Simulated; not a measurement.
CuI: element substitutions

The reference is CuI (space group P-3m1, No. 164; a = 4.095 Å, c = 7.210 Å; a cell from a computed database, its experimental status unchecked; layered, stacked along the Cartesian z axis).

Each row replaces one element on all its sites; cell and atoms are relaxed.

All numbers come from r2SCAN+rVV10, spin-orbit coupling left out, earlier PAW set.

```json
[
 {"change": "base", "band gap": "2.09 eV", "lattice parameter a": "4.095 Å"},
 {"change": "Cu → Au", "band gap": "0.57 eV", "lattice parameter a": "4.319 Å"},
 {"change": "Cu → Be", "band gap": "zero", "lattice parameter a": "3.668 Å"},
 {"change": "I → Se", "band gap": "zero", "lattice parameter a": "3.747 Å"}
]
```

Spin-orbit coupling, missing from the scalar runs, can matter with Au and I. Whether these cells are dynamically stable was not tested. As relaxed here, AuI, BeI and CuSe are hypothetical phases, not in the database extracts checked. The final runs are not spin-polarised. BeI changed shape or symmetry markedly on relaxing and may have left the parent's structure type. This is not the structure that CuI has at room temperature and ambient pressure.
